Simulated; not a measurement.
## Pt-slab (√7×√7) on hBN (3×3), twisted by 19.1° (the planes next to the gap being B/N below and Pt above; layers strained to one cell); the minimum reached from a spacing of 2.1 Å, where a start from farther apart ends too

Computed with PBE+D3(BJ) (plane waves to 420 eV, PAW). Spin–orbit coupling is left out. Its k-point mesh 5×5×1, Fermi–Dirac width 0.05 eV. A dipole correction is on.

| Property | Result |
|---|---|
| gap between facing atomic planes | 3.17 Å |
| step of the vacuum level across the stack (top less bottom) | +0.85 eV |
| in-plane strain of Pt-slab against the same thin slab relaxed alone | +5.1 % |
| interaction energy of the frozen layers | -34.8 meV/Å² |
| end of the far start of the same cell | spacing 3.17 Å, energy 0.0 meV/Å² against this one |
| interaction energy without the D3 term at this geometry | +4.8 meV/Å² |
| work functions of the lower and upper faces | 4.79 and 5.64 eV |
| electron and hole barriers of hBN, by shifting the isolated sheet's edges rigidly with the potential inside it | 3.55 and 1.12 eV |
| work function of the free Pt-slab face | 5.63 eV |
| electron barrier by the Schottky–Mott rule, from the layers frozen as in the stack | 4.55 eV |

```
Pt28B9N9
1.0
    7.52646     0.00000     0.00000
   -3.76323     6.51810     0.00000
    0.00000     0.00000    27.90700
B N Pt
9 9 28
Direct
  0.11129   0.22242   0.31910
  0.11103   0.55549   0.31848
  0.11113   0.88871   0.31910
  0.44471   0.22229   0.31827
  0.44451   0.55553   0.31848
  0.44447   0.88897   0.31848
  0.77771   0.22242   0.31827
  0.77758   0.55529   0.31827
  0.77758   0.88887   0.31910
  0.22231   0.11103   0.31883
  0.22227   0.44444   0.31808
  0.22217   0.77773   0.31808
  0.55565   0.11117   0.31753
  0.55552   0.44435   0.31753
  0.55556   0.77783   0.31808
  0.88897   0.11128   0.31883
  0.88883   0.44448   0.31753
  0.88872   0.77769   0.31883
  0.23816   0.04759   0.43276
  0.38114   0.47659   0.43295
  0.52341   0.90455   0.43295
  0.66667   0.33333   0.43327
  0.80943   0.76184   0.43276
  0.95241   0.19057   0.43276
  0.09545   0.61886   0.43295
  0.42832   0.28566   0.51292
  0.57173   0.71412   0.51282
  0.71434   0.14266   0.51292
  0.85734   0.57168   0.51292
  0.00000   0.00000   0.51283
  0.14239   0.42827   0.51282
  0.28588   0.85761   0.51282
  0.47619   0.09524   0.59078
  0.61905   0.52381   0.59078
  0.76190   0.95238   0.59074
  0.90476   0.38095   0.59078
  0.04762   0.80952   0.59074
  0.19048   0.23810   0.59074
  0.33333   0.66667   0.59061
  0.23810   0.04762   0.67065
  0.38095   0.47619   0.67061
  0.52381   0.90476   0.67061
  0.66667   0.33333   0.67066
  0.80952   0.76190   0.67065
  0.95238   0.19048   0.67065
  0.09524   0.61905   0.67061
```
